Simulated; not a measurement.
```xyz
25
Lattice="6.3201 0.0000 0.0000 -3.1601 5.4734 0.0000 0.0000 0.0000 31.3000" Properties=species:S:1:pos:R:3 pbc="T T T"
S     -0.9575     5.6068     9.5659
S      2.1743     3.4992     9.5659
S     -1.2169     1.8408     9.5659
Zr     0.0000     0.0000    10.7545
Zr     0.0000     3.6489    10.7609
Zr     3.1601     1.8245    11.4226
S      0.6977     1.7836    12.4742
S      1.2666     5.1858    12.4742
S     -1.9643     3.9773    12.4742
Hf     0.0000     0.0000    14.3705
Hf    -1.5814     2.6725    14.5419
Hf     3.1051     0.0333    14.5419
Hf     1.6363     2.7676    14.5419
Hf     4.7465     0.8725    16.9446
Hf     3.1912     3.6743    16.9446
Hf     1.5425     0.9266    16.9446
Hf     0.0000     3.6489    16.9578
Hf     0.0000     0.0000    19.5562
Hf    -1.5800     2.7367    19.5644
Hf     3.1601     0.0000    19.5644
Hf     1.5800     2.7367    19.5644
Hf     4.7401     0.9122    21.9393
Hf     3.1601     3.6489    21.9393
Hf     1.5800     0.9122    21.9393
Hf     0.0000     3.6489    21.9364
```

The numbers are results of PBE+D3(BJ) (plane waves to 420 eV, PAW), not measurements. Scalar-relativistic, without spin–orbit coupling. Its k-point mesh 6×6×1, Fermi–Dirac width 0.05 eV. A dipole correction is on.

Name the layers and their stacking, and give its binding and band alignment.

Hf-slab (2×2) on ZrS2 (√3×√3), started at antiparallel, shifted by (1/3,2/3) (ZrS2 octahedral (1T); with S of the lower layer towards Hf of the upper; layers strained to one cell); the local minimum reached from a spacing of 2.9 Å, and another start can end elsewhere.
- step of the vacuum level across the stack (top less bottom): -0.73 eV
- in-plane strain of Hf-slab against the same thin slab relaxed alone: +0.3 %
- interaction energy of the frozen layers: -183.7 meV/Å²
- interaction energy without the D3 term at this geometry: -128.1 meV/Å²
- work functions of the lower and upper faces: 5.10 and 4.37 eV
- estimate of the barrier from a rigid shift of the sheet's edges: withheld, since binding this strong or this close can mix the sheet's bands with the metal's
- work function of the free Hf-slab face: 4.41 eV
- electron barrier by the Schottky–Mott rule, from the layers frozen as in the stack: -0.70 eV
